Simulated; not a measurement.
The parent structure is KNbO$_{3}$ in the cubic perovskite structure (space group Pm-3m, No. 221).

```
KNbO3
1.0
    3.99620     0.00000     0.00000
    0.00000     3.99620     0.00000
    0.00000     0.00000     3.99620
K Nb O
1 1 3
Direct
  0.00000   0.00000   0.00000
  0.50000   0.50000   0.50000
  0.00000   0.50000   0.50000
  0.50000   0.50000   0.00000
  0.50000   0.00000   0.50000
```

Computed with r2SCAN, no SOC.

One change was made to it. Results:

| quantity | base | after |
|---|---|---|
| shortest interatomic distance | 1.998 Å | 1.970 Å |
| density | 4.68 g/cm³ | 4.88 g/cm³ |

Problem. Name the change that was made.
(A) pressure 9 GPa
(B) pressure 2.1 GPa
(C) pressure 30 GPa
(D) pressure 4.5 GPa
(E) pressure 0.9 GPa

Solution. A, pressure 9 GPa. For comparison, the shortest interatomic distance in the other runs: pressure 2.1 GPa gives 1.991 Å; pressure 0.9 GPa gives 1.995 Å; pressure 4.5 GPa gives 1.984 Å; pressure 30 GPa gives 1.921 Å.

Load acts through the strain it causes; cell and atoms are relaxed under it. Stability against distortions was not tested. No other phases were tried under pressure. Many cubic perovskites are stable only at high temperature; tilts and polar distortions were not tested. This is not the structure that KNbO3 has at room temperature and ambient pressure.
